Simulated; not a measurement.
Start from CsSnBr3 in the cubic perovskite structure (space group Pm-3m, No. 221; a = 5.896 Å). Axes: x, y, z lie along the cube axes.

It is then changed as follows: strain tensor (xx, yy, zz, yz, xz, xy) = (−0.57, +0.41, −0.39, −2.08, −0.83, +0.48) %, atoms relaxed at fixed cell.

Levels (PAW, earlier PAW set): PBE (420 eV, no spin-orbit coupling); PBE+SOC (420 eV, spin-orbit coupling included).

The geometry is relaxed with PBE.

- PBE pressure = 0.12 GPa
- PBE width of the top valence band = 2.66 eV
- PBE lowest conduction level above the VBM at special points = R 0.55 eV; T 1.08 eV; V 1.10 eV; U 1.11 eV

With PBE+SOC at the same geometry, the pressure hardly moves (from 0.12 GPa to 0.11 GPa); the width of the top valence band falls by 0.11 eV to 2.55 eV; the lowest conduction level above the VBM at special points changes from R 0.55 eV; T 1.08 eV; V 1.10 eV; U 1.11 eV to R 0.26 eV; T 0.90 eV; V 0.90 eV; U 0.90 eV.

Single points use the geometry relaxed with PBE. Differences between runs with and without spin-orbit coupling are approximate. The levels and masses belong to the bands next to the band gap. No phonon test of stability was made. Many cubic perovskites are stable only at high temperature; tilts and polar distortions were not tested. k-point labels follow each cell's own Brillouin zone.
